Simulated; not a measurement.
Structure of molten silicon oxynitride (Si24O36N8) (periodic cell): The frame is taken from the liquid, at a set temperature of 3300 K (mean kinetic temperature of the stretch 3264 K), run with the CHGNet potential and a short-range wall. O and N atoms were pushed apart under 1.9 Å during the dynamics, to hinder bonds among them. The volume is set by the preparation, not predicted. It is a model cell: composition and starting density were chosen by hand, and all elements were melted together. Levels lie close to the Fermi energy in this frame, and no moments were tried. The stretch lasted under a few ps.

```yaml
crystal:
  lattice:
    - [9.85370, 0.00000, 0.00000]
    - [0.00000, 9.85370, 0.00000]
    - [0.00000, 0.00000, 9.85370]
  atoms:
    - { symbol: Si, position: [0.13154, 0.46774, 0.46883] }
    - { symbol: Si, position: [0.36331, 0.58002, 0.66306] }
    - { symbol: Si, position: [0.24286, 0.67657, 0.06114] }
    - { symbol: Si, position: [0.49022, 0.47196, 0.45329] }
    - { symbol: Si, position: [0.95552, 0.31547, 0.70754] }
    - { symbol: Si, position: [0.61008, 0.96607, 0.79992] }
    - { symbol: Si, position: [0.49162, 0.45985, 0.06576] }
    - { symbol: Si, position: [0.34078, 0.31138, 0.86064] }
    - { symbol: Si, position: [0.67333, 0.22304, 0.62305] }
    - { symbol: Si, position: [0.18503, 0.83445, 0.82600] }
    - { symbol: Si, position: [0.64266, 0.12207, 0.16551] }
    - { symbol: Si, position: [0.04397, 0.02448, 0.61282] }
    - { symbol: Si, position: [0.80215, 0.97694, 0.42205] }
    - { symbol: Si, position: [0.98168, 0.59929, 0.23772] }
    - { symbol: Si, position: [0.87885, 0.80619, 0.97040] }
    - { symbol: Si, position: [0.55546, 0.89505, 0.47560] }
    - { symbol: Si, position: [0.95605, 0.09756, 0.13983] }
    - { symbol: Si, position: [0.41117, 0.93762, 0.02307] }
    - { symbol: Si, position: [0.30553, 0.02129, 0.41739] }
    - { symbol: Si, position: [0.08568, 0.30583, 0.91902] }
    - { symbol: Si, position: [0.41358, 0.17013, 0.63982] }
    - { symbol: Si, position: [0.71813, 0.41850, 0.27995] }
    - { symbol: Si, position: [0.20599, 0.38492, 0.16714] }
    - { symbol: Si, position: [0.02911, 0.84459, 0.43101] }
    - { symbol: O, position: [0.80174, 0.28902, 0.71309] }
    - { symbol: O, position: [0.69276, 0.09049, 0.52302] }
    - { symbol: O, position: [0.12939, 0.24684, 0.78214] }
    - { symbol: O, position: [0.33704, 0.44065, 0.74620] }
    - { symbol: O, position: [0.53254, 0.29618, 0.54810] }
    - { symbol: O, position: [0.76139, 0.86554, 0.87938] }
    - { symbol: O, position: [0.63600, 0.28383, 0.22719] }
    - { symbol: O, position: [0.51270, 0.56469, 0.60744] }
    - { symbol: O, position: [0.64216, 0.49060, 0.39979] }
    - { symbol: O, position: [0.59075, 0.85316, 0.64598] }
    - { symbol: O, position: [0.39942, 0.61646, 0.05363] }
    - { symbol: O, position: [0.27163, 0.96083, 0.90462] }
    - { symbol: O, position: [0.91303, 0.97497, 0.03969] }
    - { symbol: O, position: [0.99851, 0.42560, 0.84177] }
    - { symbol: O, position: [0.39746, 0.14494, 0.35799] }
    - { symbol: O, position: [0.51736, 0.86979, 0.91787] }
    - { symbol: O, position: [0.94427, 0.16171, 0.62230] }
    - { symbol: O, position: [0.17131, 0.92297, 0.36864] }
    - { symbol: O, position: [0.33758, 0.14618, 0.80888] }
    - { symbol: O, position: [0.61679, 0.95753, 0.31772] }
    - { symbol: O, position: [0.07191, 0.93959, 0.75186] }
    - { symbol: O, position: [0.12025, 0.72402, 0.92149] }
    - { symbol: O, position: [0.05081, 0.42467, 0.59531] }
    - { symbol: O, position: [0.47765, 0.02343, 0.14539] }
    - { symbol: O, position: [0.20746, 0.05724, 0.57438] }
    - { symbol: O, position: [0.21823, 0.39163, 0.97288] }
    - { symbol: O, position: [0.30666, 0.71947, 0.75567] }
    - { symbol: O, position: [0.50067, 0.34397, 0.94705] }
    - { symbol: O, position: [0.88007, 0.45292, 0.25559] }
    - { symbol: O, position: [0.37550, 0.39364, 0.17238] }
    - { symbol: O, position: [0.65985, 0.49193, 0.13920] }
    - { symbol: O, position: [0.28926, 0.82535, 0.11880] }
    - { symbol: O, position: [0.87542, 0.70167, 0.08632] }
    - { symbol: O, position: [0.25825, 0.56968, 0.53350] }
    - { symbol: O, position: [0.07499, 0.60514, 0.36982] }
    - { symbol: O, position: [0.41034, 0.92413, 0.48598] }
    - { symbol: N, position: [0.13829, 0.55689, 0.13896] }
    - { symbol: N, position: [0.90540, 0.89211, 0.55316] }
    - { symbol: N, position: [0.86675, 0.06418, 0.29164] }
    - { symbol: N, position: [0.88945, 0.73705, 0.34739] }
    - { symbol: N, position: [0.04035, 0.22952, 0.07145] }
    - { symbol: N, position: [0.77518, 0.76794, 0.38511] }
    - { symbol: N, position: [0.17059, 0.33570, 0.36755] }
    - { symbol: N, position: [0.57003, 0.12623, 0.73648] }
```

The numbers are results of PBE, scalar-relativistic without spin-orbit coupling (plane waves to 420 eV, PAW), not measurements. Sampling: the zone centre alone; Fermi-Dirac width 0.1 eV; no spin polarisation. One k-point is coarse where levels lie close to the Fermi energy, as here: forces can move by some tenths of an eV/Å on a denser mesh.

Question: What static pressure (without the ions' kinetic part) does the frame have on this sampling and cutoff?

Answer: -39.4 kbar

Question: Give the forces on the atoms.

Answer: 
```json
[
 {"atom": "Si1", "Fx": "2.48", "Fy": "1.83", "Fz": "-1.88"},
 {"atom": "Si2", "Fx": "-4.18", "Fy": "2.06", "Fz": "1.96"},
 {"atom": "Si3", "Fx": "-0.34", "Fy": "-0.42", "Fz": "0.18"},
 {"atom": "Si4", "Fx": "-1.13", "Fy": "-0.59", "Fz": "2.26"},
 {"atom": "Si5", "Fx": "7.84", "Fy": "1.93", "Fz": "-1.68"},
 {"atom": "Si6", "Fx": "0.03", "Fy": "-4.68", "Fz": "-0.81"},
 {"atom": "Si7", "Fx": "0.63", "Fy": "2.02", "Fz": "2.96"},
 {"atom": "Si8", "Fx": "1.34", "Fy": "1.88", "Fz": "-0.59"},
 {"atom": "Si9", "Fx": "0.26", "Fy": "-1.64", "Fz": "1.51"},
 {"atom": "Si10", "Fx": "3.58", "Fy": "2.69", "Fz": "-1.74"},
 {"atom": "Si11", "Fx": "-0.97", "Fy": "-0.62", "Fz": "0.71"},
 {"atom": "Si12", "Fx": "-1.04", "Fy": "1.77", "Fz": "1.77"},
 {"atom": "Si13", "Fx": "-1.93", "Fy": "1.59", "Fz": "-0.01"},
 {"atom": "Si14", "Fx": "-2.15", "Fy": "-2.00", "Fz": "-3.08"},
 {"atom": "Si15", "Fx": "0.47", "Fy": "4.72", "Fz": "1.30"},
 {"atom": "Si16", "Fx": "7.84", "Fy": "0.50", "Fz": "0.82"},
 {"atom": "Si17", "Fx": "-1.50", "Fy": "-0.91", "Fz": "1.05"},
 {"atom": "Si18", "Fx": "-4.96", "Fy": "-2.12", "Fz": "0.05"},
 {"atom": "Si19", "Fx": "-3.44", "Fy": "4.07", "Fz": "0.28"},
 {"atom": "Si20", "Fx": "-3.40", "Fy": "1.50", "Fz": "3.17"},
 {"atom": "Si21", "Fx": "-0.14", "Fy": "-0.54", "Fz": "1.64"},
 {"atom": "Si22", "Fx": "0.57", "Fy": "1.18", "Fz": "-5.42"},
 {"atom": "Si23", "Fx": "-0.19", "Fy": "1.22", "Fz": "3.10"},
 {"atom": "Si24", "Fx": "0.75", "Fy": "-0.42", "Fz": "-1.27"},
 {"atom": "O25", "Fx": "-7.71", "Fy": "1.99", "Fz": "-0.08"},
 {"atom": "O26", "Fx": "2.28", "Fy": "-1.29", "Fz": "-2.07"},
 {"atom": "O27", "Fx": "-0.40", "Fy": "-2.88", "Fz": "-2.96"},
 {"atom": "O28", "Fx": "0.10", "Fy": "-2.39", "Fz": "1.78"},
 {"atom": "O29", "Fx": "0.54", "Fy": "0.39", "Fz": "1.21"},
 {"atom": "O30", "Fx": "-1.32", "Fy": "0.56", "Fz": "-2.34"},
 {"atom": "O31", "Fx": "0.42", "Fy": "-4.05", "Fz": "1.31"},
 {"atom": "O32", "Fx": "1.19", "Fy": "0.12", "Fz": "-2.01"},
 {"atom": "O33", "Fx": "1.54", "Fy": "0.39", "Fz": "1.46"},
 {"atom": "O34", "Fx": "0.60", "Fy": "1.58", "Fz": "-0.96"},
 {"atom": "O35", "Fx": "1.59", "Fy": "-2.30", "Fz": "-1.50"},
 {"atom": "O36", "Fx": "0.91", "Fy": "-1.97", "Fz": "1.55"},
 {"atom": "O37", "Fx": "1.14", "Fy": "-1.78", "Fz": "-0.74"},
 {"atom": "O38", "Fx": "-3.22", "Fy": "-0.65", "Fz": "0.48"},
 {"atom": "O39", "Fx": "-2.22", "Fy": "-1.59", "Fz": "1.22"},
 {"atom": "O40", "Fx": "1.50", "Fy": "2.06", "Fz": "-1.71"},
 {"atom": "O41", "Fx": "3.32", "Fy": "-2.44", "Fz": "-0.98"},
 {"atom": "O42", "Fx": "-1.47", "Fy": "-1.30", "Fz": "-0.35"},
 {"atom": "O43", "Fx": "1.68", "Fy": "4.20", "Fz": "-0.95"},
 {"atom": "O44", "Fx": "1.23", "Fy": "-1.98", "Fz": "4.07"},
 {"atom": "O45", "Fx": "0.58", "Fy": "-2.41", "Fz": "1.25"},
 {"atom": "O46", "Fx": "-1.17", "Fy": "-0.97", "Fz": "2.60"},
 {"atom": "O47", "Fx": "-3.85", "Fy": "-1.70", "Fz": "2.48"},
 {"atom": "O48", "Fx": "0.02", "Fy": "1.53", "Fz": "-1.87"},
 {"atom": "O49", "Fx": "0.74", "Fy": "0.12", "Fz": "-2.07"},
 {"atom": "O50", "Fx": "2.80", "Fy": "-1.93", "Fz": "0.19"},
 {"atom": "O51", "Fx": "-0.20", "Fy": "0.18", "Fz": "-1.11"},
 {"atom": "O52", "Fx": "-2.14", "Fy": "0.15", "Fz": "-1.28"},
 {"atom": "O53", "Fx": "0.60", "Fy": "1.06", "Fz": "0.74"},
 {"atom": "O54", "Fx": "-0.03", "Fy": "-0.55", "Fz": "0.26"},
 {"atom": "O55", "Fx": "-4.03", "Fy": "1.40", "Fz": "-2.62"},
 {"atom": "O56", "Fx": "1.18", "Fy": "1.04", "Fz": "-0.53"},
 {"atom": "O57", "Fx": "1.09", "Fy": "-2.07", "Fz": "1.81"},
 {"atom": "O58", "Fx": "-0.05", "Fy": "-0.21", "Fz": "-0.23"},
 {"atom": "O59", "Fx": "0.99", "Fy": "0.23", "Fz": "3.87"},
 {"atom": "O60", "Fx": "-4.91", "Fy": "-2.18", "Fz": "1.26"},
 {"atom": "N61", "Fx": "-1.32", "Fy": "0.40", "Fz": "0.41"},
 {"atom": "N62", "Fx": "3.83", "Fy": "3.24", "Fz": "-1.02"},
 {"atom": "N63", "Fx": "2.06", "Fy": "0.74", "Fz": "-1.36"},
 {"atom": "N64", "Fx": "-0.76", "Fy": "0.10", "Fz": "-1.93"},
 {"atom": "N65", "Fx": "0.58", "Fy": "0.25", "Fz": "0.72"},
 {"atom": "N66", "Fx": "0.18", "Fy": "0.03", "Fz": "-0.77"},
 {"atom": "N67", "Fx": "0.55", "Fy": "0.39", "Fz": "-3.68"},
 {"atom": "N68", "Fx": "1.15", "Fy": "-0.58", "Fz": "0.22"}
]
```
(forces in eV/Å)
